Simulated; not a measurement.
**Relaxation of cell and atoms of ZnS (P6_3mc, 12 atoms in the cell) at several settings**

```xyz
12
Lattice="3.8323 0.0000 0.0000 -1.9162 3.3189 0.0000 0.0000 0.0000 18.7983" Properties=species:S:1:pos:R:3 pbc="T T T"
Zn     0.0000     2.2126    15.6639
Zn     1.9162     1.1063     6.2647
Zn     1.9162     1.1063    12.5358
Zn     0.0000     2.2126     3.1367
Zn     0.0000     0.0000     9.3980
Zn     0.0000     0.0000    18.7972
S      0.0000     2.2126    18.0110
S      1.9162     1.1063     8.6119
S      1.9162     1.1063    14.8828
S      0.0000     2.2126     5.4836
S      0.0000     0.0000    11.7510
S      0.0000     0.0000     2.3519
```

Base: the program with PBEsol, PAW files made with PBE. Its settings: basis.ecutwfc = 420 eV; kpoints.mp_grid.grid = 9 9 2; hamiltonian.xc = pbesol; hamiltonian.pseudopotentials = {kind: paw} (the program's default PAW files); scf.occupations.method = fixed. Starting volume 19.92 Å³ per atom.

Each line gives the change from the base single point and the result:

- hamiltonian.xc: pbesol → lda; relax: default → cell and atoms [DFT, LDA (PW92), plane waves, PAW files made with PBE]: pressure 0.00 GPa; largest force (vector length) 0.008 eV/Å; final cell a = 3.7428 Å, b = 3.7428 Å, c = 18.3745 Å, α = 90.00°, β = 90.00°, γ = 120.00°; final volume per atom 18.58 Å³; relaxation steps 5.
- relax: default → cell and atoms; relax.cell.p_target: default → 5 GPa: pressure 4.97 GPa; largest force (vector length) 0.003 eV/Å; final cell a = 3.715 Å, b = 3.715 Å, c = 18.244 Å, α = 90.00°, β = 90.00°, γ = 120.00°; final volume per atom 18.17 Å³; relaxation steps 5; free energy against the base single point 9.4 meV/atom.

The starting cell comes from a database of computed structures (which also holds hypothetical and non-ambient phases and stackings), without a prior relaxation at this level. Its lattice was rescaled by a random factor within 2.5 % of one. The program's pressure includes its estimate of the finite-basis (Pulay) stress.

Left out of this page: 1 run of the series outside the window shown, repeating another row's setting, or not comparable.

Keys are those of the program.
